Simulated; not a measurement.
**Nb2O5, response to strain**

Base system: Nb$_{2}$O$_{5}$ (space group C2/m, No. 12; a cell from a computed database, its experimental status unchecked).

```xyz
7
Lattice="6.4336 -1.9102 0.0000 6.4336 1.9102 0.0000 -0.0460 0.0000 3.9598" Properties=species:S:1:pos:R:3 pbc="T T T"
Nb    10.9374     0.0000     3.7109
Nb     1.8837     0.0000     0.2489
O     10.9290     0.0000     1.9276
O      1.8920     0.0000     2.0322
O      0.0000     0.0000     0.0000
O      8.8118     0.0000     0.0151
O      4.0093     0.0000     3.9447
```

Cartesian axes are those of the cell as printed.

Strains are applied to the cell and any free atomic positions relax; under biaxial strain the out-of-plane vector relaxes too.

All numbers come from plane-wave PAW DFT at the PBEsol level (unnamed code 420 eV), no spin-orbit coupling, earlier PAW set.

Candidates:
(a) uniaxial strain ε_zz = −1.79 %
(b) isotropic strain −0.55 %
(c) biaxial strain −3.01 %, plane normal [001], relaxed out of plane

For the base:

- Band gap = 2.19 eV

Question: Order them by band gap, lowest first.

Answer: (a) uniaxial strain ε_zz = −1.79 % (2.02 eV), (b) isotropic strain −0.55 % (2.17 eV), (c) biaxial strain −3.01 %, plane normal [001], relaxed out of plane (2.39 eV)

No phonon test of stability was made.
